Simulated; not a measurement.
rock-salt MoN (1 1 1) on corundum (0 0 1), 3 La on Mo sites at each interface (film strained to the substrate, started from cuts of the bulks and a machine-learned relaxation; slabs Al36O54 and La6Mo22N28, which can lie off the formulas)

A periodic stack without vacuum, rock-salt MoN (1 1 1) on corundum (0 0 1), 3 La on Mo sites at each interface (film strained to the substrate, started from cuts of the bulks and a machine-learned relaxation; slabs Al36O54 and La6Mo22N28, which can lie off the formulas): substrate slab Al36O54, film La6Mo22N28, surface cells [[-1, 1], [-2, -1]] and [[-2, 3], [-3, 1]], film strained by +2.7 and +2.7 %, outermost planes Al/Al and Mo/N as cut, which need not be the usual terminations and can put a slab off its formula.

The start was prepared with a machine-learned potential, and the result is one local minimum, with the in-plane cell held and forces under 0.04 eV/Å; the film can end far from its bulk form.

These are PBE (plane waves to 420 eV, PAW) values and carry that method's errors. No spin–orbit coupling; the runs are not spin-polarised; PBE gaps are too small against experiment. Its k-point mesh 4×4×1, Fermi–Dirac width 0.05 eV.

The interface area is 60.1 Å². The period is 25.97 Å. The heights between the nearest atoms of the two slabs at the two interfaces is 1.24 and 1.56 Å and the Al–La contacts across the interfaces within 1.22 times the sum of covalent radii is 19, mean 3.48 Å. The La–O contacts across the interfaces within 1.22 times the sum of covalent radii is 15, mean 2.82 Å and the Al–N contacts across the interfaces within 1.22 times the sum of covalent radii is 3, mean 1.89 Å. The Al–Mo contacts across the interfaces within 1.22 times the sum of covalent radii is 2, mean 3.04 Å.

```yaml
crystal:
  lattice:
    - [8.32934, -0.00087, -0.03171]
    - [4.16503, 7.21175, -0.13253]
    - [0.93642, -2.22932, 26.00551]
  atoms:
    - { symbol: Al, position: [0.61380, 0.74167, 0.12163] }
    - { symbol: Al, position: [0.28306, 0.40734, 0.11941] }
    - { symbol: Al, position: [0.94783, 0.07093, 0.11650] }
    - { symbol: Al, position: [0.63191, 0.37836, 0.04970] }
    - { symbol: Al, position: [0.30374, 0.05447, 0.05589] }
    - { symbol: Al, position: [0.96441, 0.71075, 0.05222] }
    - { symbol: Al, position: [0.94775, 0.40507, 0.11147] }
    - { symbol: Al, position: [0.61980, 0.07161, 0.10949] }
    - { symbol: Al, position: [0.28236, 0.73424, 0.10698] }
    - { symbol: Al, position: [0.59581, 0.43259, 0.18963] }
    - { symbol: Al, position: [0.26038, 0.09896, 0.19008] }
    - { symbol: Al, position: [0.92795, 0.76742, 0.18985] }
    - { symbol: O, position: [0.39923, 0.49990, 0.07615] }
    - { symbol: O, position: [0.06224, 0.17360, 0.07382] }
    - { symbol: O, position: [0.72440, 0.83575, 0.07740] }
    - { symbol: O, position: [0.73836, 0.51124, 0.07413] }
    - { symbol: O, position: [0.40357, 0.17992, 0.08032] }
    - { symbol: O, position: [0.06871, 0.84115, 0.07475] }
    - { symbol: O, position: [0.83656, 0.31650, 0.15976] }
    - { symbol: O, position: [0.50204, 0.98252, 0.16170] }
    - { symbol: O, position: [0.16917, 0.65047, 0.16025] }
    - { symbol: O, position: [0.14022, 0.32160, 0.16161] }
    - { symbol: O, position: [0.80889, 0.98835, 0.16007] }
    - { symbol: O, position: [0.47616, 0.65509, 0.16002] }
    - { symbol: O, position: [0.82966, 0.62840, 0.16109] }
    - { symbol: O, position: [0.49828, 0.29510, 0.16166] }
    - { symbol: O, position: [0.16520, 0.96123, 0.15827] }
    - { symbol: O, position: [0.07990, 0.49018, 0.07800] }
    - { symbol: O, position: [0.74573, 0.16296, 0.07606] }
    - { symbol: O, position: [0.41632, 0.82540, 0.07470] }
    - { symbol: Al, position: [0.56707, 0.47048, 0.29407] }
    - { symbol: Al, position: [0.23025, 0.14040, 0.29436] }
    - { symbol: Al, position: [0.89834, 0.80412, 0.29420] }
    - { symbol: Al, position: [0.92468, 0.43968, 0.21074] }
    - { symbol: Al, position: [0.58695, 0.10919, 0.20995] }
    - { symbol: Al, position: [0.25608, 0.77185, 0.20874] }
    - { symbol: Al, position: [0.57039, 0.79695, 0.27109] }
    - { symbol: Al, position: [0.23766, 0.46557, 0.27543] }
    - { symbol: Al, position: [0.90464, 0.12909, 0.27291] }
    - { symbol: Al, position: [0.88136, 0.50077, 0.36209] }
    - { symbol: Al, position: [0.54000, 0.16455, 0.35903] }
    - { symbol: Al, position: [0.21828, 0.82092, 0.35846] }
    - { symbol: O, position: [0.68376, 0.55244, 0.24441] }
    - { symbol: O, position: [0.34808, 0.22209, 0.24589] }
    - { symbol: O, position: [0.01627, 0.88721, 0.24483] }
    - { symbol: O, position: [0.68063, 0.24911, 0.24544] }
    - { symbol: O, position: [0.34371, 0.91683, 0.24416] }
    - { symbol: O, position: [0.01369, 0.58271, 0.24538] }
    - { symbol: O, position: [0.45410, 0.71582, 0.32743] }
    - { symbol: O, position: [0.12027, 0.38079, 0.33072] }
    - { symbol: O, position: [0.78352, 0.04963, 0.33005] }
    - { symbol: O, position: [0.76110, 0.71419, 0.32847] }
    - { symbol: O, position: [0.42777, 0.38496, 0.32984] }
    - { symbol: O, position: [0.09618, 0.04588, 0.33019] }
    - { symbol: O, position: [0.78708, 0.35926, 0.33063] }
    - { symbol: O, position: [0.45416, 0.02109, 0.32752] }
    - { symbol: O, position: [0.11661, 0.68968, 0.32959] }
    - { symbol: O, position: [0.37523, 0.55738, 0.24514] }
    - { symbol: O, position: [0.04103, 0.22285, 0.24554] }
    - { symbol: O, position: [0.70936, 0.89056, 0.24466] }
    - { symbol: Al, position: [0.86290, 0.53594, 0.46740] }
    - { symbol: Al, position: [0.51245, 0.20850, 0.46291] }
    - { symbol: Al, position: [0.18508, 0.86143, 0.46117] }
    - { symbol: Al, position: [0.54379, 0.83409, 0.37219] }
    - { symbol: Al, position: [0.20695, 0.50385, 0.38092] }
    - { symbol: Al, position: [0.87724, 0.16790, 0.37502] }
    - { symbol: Al, position: [0.51315, 0.53450, 0.45558] }
    - { symbol: Al, position: [0.18849, 0.20823, 0.45698] }
    - { symbol: Al, position: [0.86058, 0.85778, 0.45888] }
    - { symbol: Al, position: [0.51833, 0.87018, 0.46913] }
    - { symbol: Al, position: [0.17627, 0.55789, 0.53284] }
    - { symbol: Al, position: [0.84265, 0.21018, 0.47740] }
    - { symbol: O, position: [0.96658, 0.61784, 0.41459] }
    - { symbol: O, position: [0.65149, 0.28385, 0.41809] }
    - { symbol: O, position: [0.31755, 0.95175, 0.41693] }
    - { symbol: O, position: [0.96348, 0.30505, 0.41849] }
    - { symbol: O, position: [0.63093, 0.96481, 0.41712] }
    - { symbol: O, position: [0.30003, 0.64915, 0.41182] }
    - { symbol: O, position: [0.40257, 0.43850, 0.49505] }
    - { symbol: O, position: [0.07398, 0.10096, 0.49609] }
    - { symbol: O, position: [0.73313, 0.77218, 0.49920] }
    - { symbol: O, position: [0.72087, 0.45144, 0.49876] }
    - { symbol: O, position: [0.39257, 0.10793, 0.49802] }
    - { symbol: O, position: [0.06250, 0.77690, 0.49960] }
    - { symbol: O, position: [0.39703, 0.76591, 0.49745] }
    - { symbol: O, position: [0.07321, 0.43061, 0.49933] }
    - { symbol: O, position: [0.72550, 0.09502, 0.49794] }
    - { symbol: O, position: [0.64453, 0.63764, 0.41701] }
    - { symbol: O, position: [0.33332, 0.28107, 0.41219] }
    - { symbol: O, position: [0.98163, 0.96599, 0.41753] }
    - { symbol: La, position: [0.51515, 0.12677, 0.58817] }
    - { symbol: La, position: [0.15990, 0.96094, 0.58065] }
    - { symbol: La, position: [0.61117, 0.63621, 0.59243] }
    - { symbol: Mo, position: [0.87478, 0.83066, 0.64612] }
    - { symbol: Mo, position: [0.25069, 0.57239, 0.63503] }
    - { symbol: Mo, position: [0.98146, 0.47433, 0.65600] }
    - { symbol: Mo, position: [0.74955, 0.28951, 0.64686] }
    - { symbol: Mo, position: [0.93125, 0.69637, 0.74581] }
    - { symbol: Mo, position: [0.68139, 0.53851, 0.73365] }
    - { symbol: Mo, position: [0.19816, 0.16248, 0.69881] }
    - { symbol: Mo, position: [0.44759, 0.36087, 0.71333] }
    - { symbol: Mo, position: [0.85276, 0.06998, 0.72617] }
    - { symbol: Mo, position: [0.53542, 0.96216, 0.71103] }
    - { symbol: Mo, position: [0.29895, 0.80979, 0.70189] }
    - { symbol: Mo, position: [0.53795, 0.16908, 0.82637] }
    - { symbol: Mo, position: [0.24472, 0.06980, 0.80869] }
    - { symbol: Mo, position: [0.67674, 0.72968, 0.82426] }
    - { symbol: Mo, position: [0.97427, 0.92640, 0.81065] }
    - { symbol: Mo, position: [0.40549, 0.60375, 0.80019] }
    - { symbol: Mo, position: [0.13825, 0.42059, 0.80946] }
    - { symbol: Mo, position: [0.87854, 0.30949, 0.80863] }
    - { symbol: La, position: [0.08015, 0.69160, 0.92000] }
    - { symbol: La, position: [0.62283, 0.72596, 0.98951] }
    - { symbol: La, position: [0.04386, 0.32123, 0.98451] }
    - { symbol: Mo, position: [0.52359, 0.44016, 0.89944] }
    - { symbol: Mo, position: [0.79210, 0.14387, 0.93387] }
    - { symbol: Mo, position: [0.46879, 0.12836, 0.93041] }
    - { symbol: Mo, position: [0.29663, 0.93131, 0.91006] }
    - { symbol: N, position: [0.26977, 0.34168, 0.65928] }
    - { symbol: N, position: [0.00910, 0.22311, 0.63741] }
    - { symbol: N, position: [0.39422, 0.94112, 0.64633] }
    - { symbol: N, position: [0.65901, 0.10526, 0.66845] }
    - { symbol: N, position: [0.08982, 0.85404, 0.65744] }
    - { symbol: N, position: [0.75809, 0.70641, 0.68619] }
    - { symbol: N, position: [0.50399, 0.53444, 0.66816] }
    - { symbol: N, position: [0.72399, 0.96258, 0.76955] }
    - { symbol: N, position: [0.48581, 0.80402, 0.76452] }
    - { symbol: N, position: [0.97494, 0.42126, 0.73914] }
    - { symbol: N, position: [0.21376, 0.63481, 0.74638] }
    - { symbol: N, position: [0.64715, 0.33389, 0.76878] }
    - { symbol: N, position: [0.35898, 0.20936, 0.76255] }
    - { symbol: N, position: [0.09249, 0.04594, 0.75094] }
    - { symbol: N, position: [0.33841, 0.45076, 0.84714] }
    - { symbol: N, position: [0.06618, 0.29803, 0.86213] }
    - { symbol: N, position: [0.46357, 0.99399, 0.86118] }
    - { symbol: N, position: [0.77629, 0.16500, 0.85712] }
    - { symbol: N, position: [0.20947, 0.86084, 0.84346] }
    - { symbol: N, position: [0.93074, 0.70555, 0.83120] }
    - { symbol: N, position: [0.66152, 0.54109, 0.85845] }
    - { symbol: N, position: [0.71926, 0.97810, 0.95332] }
    - { symbol: N, position: [0.34908, 0.03730, 0.98342] }
    - { symbol: N, position: [0.94071, 0.63320, 0.98655] }
    - { symbol: N, position: [0.38758, 0.69662, 0.93235] }
    - { symbol: N, position: [0.68738, 0.37779, 0.97682] }
    - { symbol: N, position: [0.32303, 0.37563, 0.94458] }
    - { symbol: N, position: [0.04545, 0.03684, 0.93644] }
```
